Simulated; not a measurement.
ZnS (R3m), PBE with spin-orbit coupling, rigid bands: Condition of this run: biaxial stress in (111) of -2 GPa (compression positive) (the target of the relaxation). band gap 2.07 eV, N_c = 1.95e18 cm⁻³ and N_v = 2.23e19 cm⁻³ at 300 K, conductivity masses of 0.185 mₑ (electrons) and 0.646 mₑ (holes). Take k_BT = 0.02585 eV.

What built-in voltage has an abrupt junction with N_A = 1e17 and N_D = 1e17 cm⁻³, all dopants ionised?

V_bi = E_g/e − (k_BT/e) ln(N_c N_v/(N_A N_D)) = 2.07 − 0.02585 × 8.38 = 1.85 V. It follows the computed gap one for one.

A film of it is 3 nm thick. Estimate the confinement energies in an infinite well.

ħ²π²/(2m t²) = 0.376 eV·nm²/(m/mₑ × t²) gives 226 meV for electrons and 64.7 meV for holes, so the gap would widen to about 2.36 eV. Finite barriers and nonparabolic bands lower this. The masses are averages over directions: under this in-plane tension holes at the band edge are much lighter along [111] than across it, so in a (111) film their confinement energy is larger than this estimate.

Find the intrinsic carrier density and the intrinsic Fermi level.

n_i = √(N_c N_v) exp(−E_g/2k_BT) = 6.59e18 × exp(−40.04) = 2.7e1 cm⁻³. The level lies (k_BT/2) ln(N_v/N_c) = 31 meV from mid-gap (positive towards the conduction band). Each 0.1 eV added to the gap lowers n_i by a factor of 6.9.

Rigid, parabolic bands with the computed gap; masses take one relaxation time for all states. Geometry: cell and atoms relaxed with PBEsol.
